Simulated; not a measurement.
**AlAs: pressure series**

Base system: AlAs in the wurtzite structure (space group P6_3mc, No. 186; a model cell, its experimental status unchecked).

AlAs is taken in the hexagonal space group P6₃mc (No. 186), the wurtzite structure, Pearson symbol hP4. Lattice parameters: a = 4.041 Å, b = 4.041 Å, c = 6.643 Å, α = 90.00°, β = 90.00°, γ = 120.00°. Al on 2b has 4 As at 2.478–2.488 Å (tetrahedral). As on 2b is coordinated by 4 Al at 2.478–2.488 Å (tetrahedral). (Neighbours: up to the widest gap in distance over summed covalent radii, below 1.35, at either atom; cation-cation and far metal-metal contacts left out.)

Cell and atoms are relaxed at each pressure.

All numbers come from PBE (PAW; 420 eV plane waves; scalar-relativistic without spin-orbit coupling), earlier PAW set.

### Question
Only one of these has a direct gap. Which?
(A) pressure 45 GPa
(B) pressure 9 GPa
(C) pressure 60 GPa
(D) pressure −1 GPa

### Answer
D, pressure −1 GPa. Computed: pressure 45 GPa: indirect, Γ → K; pressure 60 GPa: indirect, Γ → K; pressure 9 GPa: indirect, Γ → M; pressure −1 GPa: direct at Γ

Load acts through the strain it causes; cell and atoms are relaxed under it. Whether these cells are dynamically stable was not tested. No other phases were tried under pressure. This is not the structure that AlAs has at room temperature and ambient pressure.
